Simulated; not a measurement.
Input and output of a zone-centre phonon calculation for MoH (P6_3/mmc, 4 atoms in the cell).

Computed with LDA (PW92), default PAW files made with PBE (plane waves).

```
MoH
1.0
    2.91433     0.00000     0.00000
   -1.45717     2.52389     0.00000
    0.00000     0.00000     5.11408
H Mo
2 2
Direct
  0.33333   0.66667   0.25000
  0.66667   0.33333   0.75000
  0.00000   0.00000   0.00000
  0.00000   0.00000   0.50000
```

Reference input (self-consistent single point, DFT, LDA (PW92), plane waves, default PAW files made with PBE): basis.ecutwfc = 30.9 Ry; kpoints.mp_grid.grid = 13 13 7; hamiltonian.xc = lda; hamiltonian.pseudopotentials = {kind: paw} (the program's default PAW files); scf.occupations.method = fermi_dirac; scf.occupations.width = 0.0073 Ry. This run's input differs from it in these lines:

Input:
```diff
@@ -11,3 +11,3 @@
 basis:
-  ecutwfc: 30.9 Ry
+  ecutwfc: 21.7 Ry
 kpoints:
@@ -23,6 +23,4 @@
     width: 0.0073 Ry
-output:
-  forces: true
-  eigenvalues: true
-  stress: true
+phonons:
+  method: dfpt
```

The program printed (abridged):

```
SCF iter   1: F=—  HF=-9715.179688 eV  |F-HF|=—  |Δ(HF+E_count)|=         —  Δρ=1.47e-2  dr2=3.45e-2  ethr=1.77e-3  ⟨swp⟩=5.1  Hψ=58881  notcnv=0  defer=27
all-band conjugate gradients solve this SCF's bands
automatic band count: the SCF goes on with 23 bands, as 19 were too few: the levels above may hold too much charge
preconditioner: auto → Kerker (q_TF=auto, 2.627 Å⁻¹)
   [... lines left out ...]
SCF iter   5: F=—  HF=-9715.168281 eV  |F-HF|=—  |Δ(HF+E_count)|=   2.00e-6  Δρ=3.25e-5  dr2=3.09e-7  ethr=1.76e-8  ⟨swp⟩=2.2  Hψ=9451  notcnv=0  defer=49
SCF iter   6: F=—  HF=-9715.168282 eV  |F-HF|=—  |Δ(HF+E_count)|=   4.33e-7  Δρ=6.55e-6  dr2=1.46e-8  ethr=1.03e-9  ⟨swp⟩=1.0  Hψ=7279  notcnv=0  defer=49
SCF iter   7: F=—  HF=-9715.168282 eV  |F-HF|=—  |Δ(HF+E_count)|=   3.02e-9  Δρ=1.12e-6  dr2=4.14e-10  ethr=4.85e-11  ⟨swp⟩=1.7  Hψ=8356  notcnv=0  defer=49
SCF iter   8: F=-9715.168282 eV  HF=-9715.168282 eV  |F-HF|=0.00e0  |Δ(HF+E_count)|=  8.73e-11  Δρ=1.66e-7  dr2=4.87e-12  ethr=1.00e-12  ⟨swp⟩=5.6  Hψ=30902  notcnv=0
SCF 1 converged in 8 iterations: F = -9715.168282 eV  dr2 = 4.87e-12
DFPT response loops at Γ: preconditioner auto → Kerker (q_TF=auto, 2.627 Å⁻¹) (partly filled bands, converged f_vac=0.000) …
Free energy (F): -9715.168282 eV
Internal energy: -9715.078839 eV  (E = F + TS)
E sigma→0 (E₀):  -9715.123560 eV
Entropy (-TS):   -0.089442 eV (-22.361 meV/atom)
Fermi energy:    18.170664 eV
--- Phonons (Γ-DFPT): 4 representative perturbations + reference, on 322 of 1183 k-points (Σ response iterations 12) ---
  k mesh reduced under 2 symmetry operations, with k and −k counted as one. Each operation leaves every solved perturbation unchanged …
  ASR residual: 6.742e-4 → 0.000e0 eV/Å²; symmetrization residual: 6.032e-6 eV/Å²
  ASR residual per site (eV/Å²): 2.61e-5 2.61e-5 6.74e-4 6.74e-4
  Γ frequencies (cm⁻¹): -156.28 -92.93 -92.93 0.00 0.00 0.00 530.74 539.38 634.31 634.31 739.09 739.09
  non-analytic LO–TO correction: not included (Born effective charges unavailable; polar crystals: no LO–TO splitting at Γ)
```

The run converged in 8 iterations. 

Summary of the result:
- Free energy E − TS (on the zero of these files): -9715.1683 eV
- Fermi level (on the code's own zero): 18.17 eV
- Zone-centre frequencies (cm⁻¹; negative means imaginary): -156, -93, -93, 0, 0, 0, 531, 539, 634, 634, 739, 739

The starting cell comes from a database of computed structures (which also holds hypothetical and non-ambient phases and stackings), without a prior relaxation at this level. Its lattice was rescaled by up to half a per cent. The three imaginary modes mean that, at these settings, this structure (H in trigonal prisms of Mo) is a saddle point held by its symmetry, not a stable form of MoH. Spin polarisation is off. The cutoff lies below the one recommended for these files.

Cost on one core of a shared machine: roughly 80 s.
